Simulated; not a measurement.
The parent structure is Sn in the diamond structure (space group Fd-3m, No. 227; a = 6.656 Å; relaxed with 0.1 eV smearing). Axes: x, y, z lie along the cube axes.

Computed with Kohn–Sham DFT with the PBE functional, run with PAW and 420 eV plane waves, no spin-orbit coupling.

Strains are applied to the cell and any free atomic positions relax.

One change was made to it. Results:

```json
[
 {"quantity": "energy relative to the base (free energy F)", "base": "0 meV/atom", "after": "+2.6 meV/atom"},
 {"quantity": "shortest interatomic distance", "base": "2.882 Å", "after": "2.863 Å"}
]
```

**Question.** Name the change that was made.
A. uniaxial strain ε_zz = +1.00 %
B. uniaxial strain ε_zz = −2.00 %
C. uniaxial strain ε_zz = −1.00 %
D. uniaxial strain ε_zz = −0.50 %

**Answer.** B, uniaxial strain ε_zz = −2.00 %. For comparison, the energy relative to the base in the other runs: uniaxial strain ε_zz = −0.50 % gives +0.2 meV/atom; uniaxial strain ε_zz = −1.00 % gives +0.6 meV/atom; uniaxial strain ε_zz = +1.00 % gives +0.6 meV/atom.

No phonon test of stability was made.
